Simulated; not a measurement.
## C on the 1x1 (111) surface of fcc Pt, one in a 1x1 cell, started at the site 'bridge Pt-Pt (span 2.8 Å)'

Calculation: PBE (plane waves to 420 eV, PAW).

Model: 5-atom slab, 6.9 Å thick at the start under the adsorbate (thin: gaps and levels are the slab's own), 12x12x1 mesh, Fermi-Dirac 0.1 eV, dipole correction, 2 atoms held, the rest relaxed; held to the start's symmetry, so lower structures may exist; no spin, no spin-orbit, no U, no dispersion correction. At the end it is bonded to 3 Pt. In PBE it is, or lies within 0.03 eV of, the lowest of the starts that converged.

| Property | Result |
|---|---|
| adsorption energy against an atom of graphite | 2.69 eV |
| work function of the top face | 5.94 eV |
| change of the work function | 0.27 eV |
| change of the step from the bottom to the top vacuum level, against the clean slab | 0.22 eV |
| energy released by relaxation | 1.05 eV |
| height of the binding atom over the mean of the host atoms within 0.3 Å of the top one | 1.093 Å |
| distance from the binding atom to the nearest Pt of each layer, from the top | 1.95 Å (three Pt), 3.88 Å, 5.85 Å |
| largest move of a host atom | 0.19 Å |
| note | in the relaxation the adsorbate left its starting site by 0.8 Å |
| cost | very roughly 2.2 core-minutes |

A negative adsorption energy means that the adsorbate is more stable on the surface than in its reference.
